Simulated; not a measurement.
# A computed series for BiP: element substitutions

The reference is BiP in the zinc blende structure (space group F-43m, No. 216; a = 6.466 Å).

Each row replaces one element on all its sites; cell and atoms are relaxed.

Calculations: r2SCAN (plane waves to 500 eV, PAW, without spin-orbit coupling).

For the base:

| Property | Value |
|---|---|
| Volume per atom | 33.79 Å³ |

Question: The aim is a volume per atom between 27.80 Å³ and 30.35 Å³. Which of these changes reaches it?
A) P → Pd
B) P → N
C) P → Sb
D) P → As

Answer: A, P → Pd. It gives 29.12 Å³; P → As gives 36.81 Å³; P → N gives 20.91 Å³; P → Sb gives 44.60 Å³. Changes not listed may reach it too

A substituted structure can be a hypothetical phase: it was relaxed in the symmetry of its start and not tested for stability. All were run without spin polarisation. BiP in this structure type is a model phase that may not exist.

The program is a quantum-chemistry and plane-wave code.
